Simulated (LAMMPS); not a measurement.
Liquid films of Al at 1260 K.

Potentials compared:
- EAM-type AlCu.adp: classical MD, pair style adp, file AlCu.adp (LAMMPS); Apostol and Mishin, Phys Rev B 83, 054116 (2011)
- EAM-type AlCu.eam.alloy: classical MD, pair style eam/alloy, file AlCu.eam.alloy (LAMMPS); Cai and Ye, Phys Rev B, 54, 8398-8410 (1996)
- EAM-type AlFe_mm.eam.fs: classical MD, pair style eam/fs, file AlFe_mm.eam.fs (LAMMPS); Mendelev, Srolovitz, Ackland and Han, J Mater Res 20, 208-218 (2005)
- EAM-type Al_jnp.eam: classical MD, pair style eam, file Al_jnp.eam (LAMMPS); Jacobsen, Norskov and Puska, Phys Rev B, 35, 7423 (1987)
- EAM-type Al_mm.eam.fs: classical MD, pair style eam/fs, file Al_mm.eam.fs (LAMMPS)
- EAM-type Al_zhou.eam.alloy: classical MD, pair style eam/alloy, file Al_zhou.eam.alloy (LAMMPS); Zhou et al, Acta Mater, 49, 4005 (2001)
- EAM-type NiAlH_jea.eam.alloy: classical MD, pair style eam/alloy, file NiAlH_jea.eam.alloy (LAMMPS); Moody and Baskes, Modell Sim Mater Sci Eng, 3, 289-307 (1995)
- MEAM AlSiMgCuFe.meam: classical MD, pair style meam, file AlSiMgCuFe.meam (LAMMPS); Jelinek, Groh, Horstemeyer, Houze, Kim, Wagner, Moitra and Baskes, Phys Rev B, 85, 245102 (2012)
- MEAM MoCoNiVFeAlCr_2nn.meam: classical MD, pair style meam, file MoCoNiVFeAlCr_2nn.meam (LAMMPS); Wang, J., Kwon, H., Kim, H.S. et al. A neural network model for high entropy alloy design. npj Comput Mater 9, 60 (2023).

```tsv
potential	surface tension	excess energy	rough cost (ms per atom and simulated ps)
EAM-type AlCu.adp	0.71 ± 0.01 N/m	0.90 J/m²	1 to 3
EAM-type AlCu.eam.alloy	0.251 ± 0.005 N/m	0.54 J/m²	0.3 to 1
EAM-type AlFe_mm.eam.fs	0.05 ± 0.01 N/m	0.066 J/m²	0.3 to 1
EAM-type Al_jnp.eam	0.57 ± 0.02 N/m	0.90 J/m²	1 to 3
EAM-type Al_mm.eam.fs	0.293 ± 0.010 N/m	0.38 J/m²	1 to 3
EAM-type Al_zhou.eam.alloy	0.761 ± 0.009 N/m	0.85 J/m²	3 to 10
EAM-type NiAlH_jea.eam.alloy	1.066 ± 0.009 N/m	1.1 J/m²	0.3 to 1
MEAM AlSiMgCuFe.meam	1.07 ± 0.02 N/m	0.11 J/m²	3 to 10
MEAM MoCoNiVFeAlCr_2nn.meam	0.410 ± 0.008 N/m	0.66 J/m²	10 to 30
```

Costs are rough: whole-run CPU time with set-up and analysis, from shared machines, in bands a factor of about three wide.

Caution: the potential EAM-type AlFe_mm.eam.fs is made for dilute Fe in Al.

Caution: the potential EAM-type NiAlH_jea.eam.alloy is made for Ni, Ni3Al and hydrogen in them.

Caution: with MEAM AlSiMgCuFe.meam the excess energy lies far below the surface tension. For a simple liquid this would mean a tension that rises steeply with temperature, which is not normal for a liquid metal. The film may have partly ordered, or its energy may not match that of the bulk reference, so this row is not a safe guide to the liquid's surface.

Errors shown are sampling errors alone.
